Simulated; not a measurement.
Defect migration in RbAlF4 (P4/mmm): F vacancy, charge state +1. Computed with PBE, PAW (plane waves to 420 eV).

Settings: 108 host sites, the relaxed PBE lattice, the Γ point alone, smearing 0.01 eV, spin-restricted, no image-charge correction. No zero-point or tunnelling terms. The charge state is imposed; whether it is stable for some Fermi level was not computed. Forms of the defect that were not tried may lie lower.

One image of a converged migration path:

```
CELL_PARAMETERS angstrom
     11.15734     0.00000     0.00000
      0.00000    11.15734     0.00000
      0.00000     0.00000    12.81145
ATOMIC_POSITIONS crystal
  Rb 0.99817 0.99818 0.00642
  Rb 0.99335 0.99272 0.49372
  Rb 0.99800 0.33461 0.00612
  Rb 0.99254 0.33975 0.49381
  Rb 0.99955 0.66632 0.99974
  Rb 0.99736 0.66617 0.49945
  Rb 0.33471 0.99836 0.00600
  Rb 0.33989 0.99340 0.49333
  Rb 0.33454 0.33475 0.00608
  Rb 0.33954 0.34005 0.49347
  Rb 0.33333 0.66662 0.00067
  Rb 0.33524 0.66656 0.49972
  Rb 0.66646 0.99914 0.00098
  Rb 0.66663 0.99765 0.50018
  Rb 0.66624 0.33284 0.00082
  Rb 0.66624 0.33523 0.49975
  Rb 0.66652 0.66604 0.99962
  Rb 0.66633 0.66640 0.49980
  Al 0.16633 0.16634 0.26570
  Al 0.16647 0.16647 0.76362
  Al 0.16622 0.49973 0.25208
  Al 0.16654 0.50017 0.74813
  Al 0.16632 0.83289 0.25198
  Al 0.16650 0.83284 0.74802
  Al 0.49976 0.16634 0.25183
  Al 0.50017 0.16649 0.74799
  Al 0.49973 0.49986 0.24921
  Al 0.49965 0.49963 0.75031
  Al 0.49980 0.83283 0.24911
  Al 0.49963 0.83335 0.75018
  Al 0.83283 0.16629 0.25162
  Al 0.83284 0.16650 0.74781
  Al 0.83275 0.49981 0.24925
  Al 0.83338 0.49965 0.75030
  Al 0.83284 0.83276 0.24899
  Al 0.83339 0.83336 0.75007
  F  0.16627 0.16635 0.89686
  F  0.16627 0.51212 0.39039
  F  0.16649 0.48121 0.88535
  F  0.16619 0.82059 0.39031
  F  0.16636 0.85214 0.88518
  F  0.51222 0.16613 0.39013
  F  0.48208 0.16632 0.88529
  F  0.50157 0.50144 0.38829
  F  0.49807 0.49766 0.88920
  F  0.50195 0.83147 0.38821
  F  0.49817 0.83542 0.88905
  F  0.82068 0.16586 0.38988
  F  0.85122 0.16621 0.88505
  F  0.83076 0.50096 0.38832
  F  0.83507 0.49760 0.88920
  F  0.83093 0.83201 0.38807
  F  0.83493 0.83576 0.88892
  F  0.16665 0.16642 0.12586
  F  0.16601 0.16647 0.41784
  F  0.16618 0.48502 0.11372
  F  0.16656 0.50752 0.61037
  F  0.16659 0.84755 0.11361
  F  0.16661 0.82540 0.61026
  F  0.48488 0.16654 0.11347
  F  0.50656 0.16663 0.61010
  F  0.49779 0.49819 0.11002
  F  0.50076 0.50096 0.61150
  F  0.49770 0.83432 0.10993
  F  0.50055 0.83184 0.61131
  F  0.84733 0.16667 0.11316
  F  0.82630 0.16686 0.60990
  F  0.83468 0.49853 0.11009
  F  0.83227 0.50122 0.61152
  F  0.83485 0.83356 0.10981
  F  0.83227 0.83151 0.61124
  F  0.16619 0.00127 0.27051
  F  0.16646 0.00995 0.72924
  F  0.16632 0.33136 0.27071
  F  0.16666 0.32312 0.72959
  F  0.16630 0.66630 0.23687
  F  0.16644 0.66652 0.76284
  F  0.49869 0.99994 0.25093
  F  0.49783 0.00106 0.74796
  F  0.49874 0.33273 0.25134
  F  0.49800 0.33190 0.74834
  F  0.49841 0.66636 0.24705
  F  0.49780 0.66650 0.75241
  F  0.83395 0.99991 0.25009
  F  0.83523 0.00110 0.74750
  F  0.83375 0.33268 0.25099
  F  0.83502 0.33192 0.74821
  F  0.83409 0.66629 0.24786
  F  0.83534 0.66653 0.75263
  F  0.00115 0.16637 0.26990
  F  0.00955 0.16669 0.73020
  F  0.99990 0.49821 0.25160
  F  0.00122 0.49712 0.74853
  F  0.99998 0.83431 0.25125
  F  0.00119 0.83572 0.74826
  F  0.33149 0.16628 0.27059
  F  0.32355 0.16647 0.73071
  F  0.33258 0.49827 0.25150
  F  0.33184 0.49729 0.74857
  F  0.33267 0.83435 0.25172
  F  0.33179 0.83569 0.74851
  F  0.66627 0.16632 0.23647
  F  0.66652 0.16639 0.76160
  F  0.66622 0.49940 0.24675
  F  0.66653 0.49909 0.75195
  F  0.66633 0.83331 0.24633
  F  0.66651 0.83410 0.75161
```
Cell charge +1.

Q: Which atoms (counted from 1) feel the largest forces?

A: 
```
atom  element     Fx     Fy  Fz (eV/Å)
----  -------  -----  -----  ---------
55          F   0.00  -0.01      -0.68
19         Al  -0.01   0.00       0.26
54          F   0.00   0.00       0.16
3          Rb   0.01  -0.01       0.07
1          Rb   0.01   0.01       0.07
7          Rb  -0.01   0.01       0.07
9          Rb  -0.01  -0.01       0.07
74          F   0.00   0.06      -0.03
```
